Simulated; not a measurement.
## SrTe (Pm-3m, No. 221, 2 atoms in the cell; start mp-10653; a measured phase of this formula has another space group)

Level of theory: HSE06+SOC (PAW).

Run with plane-wave cutoff 460 eV, 6×6×6 k mesh, Fermi–Dirac smearing 0.01 eV, PAW data made under PBE.

Cell (relaxed with PBEsol):

```
CELL_PARAMETERS angstrom
      4.01475     0.00000     0.00000
      0.00000     4.01475     0.00000
      0.00000     0.00000     4.01475
ATOMIC_POSITIONS crystal
  Sr 0.00000 0.00000 0.00000
  Te 0.50000 0.50000 0.50000
```

| Quantity | Result |
|---|---|
| band gap | 1.00 eV (on the SCF k mesh) (direct) |
| direct gap at Γ | 1.99 eV |

Note: cell and atoms aren't relaxed at this level (pressure 1.7 GPa).

Computed values are for the static lattice.

A start named mp-… is a Materials Project structure, which need not be a measured phase.
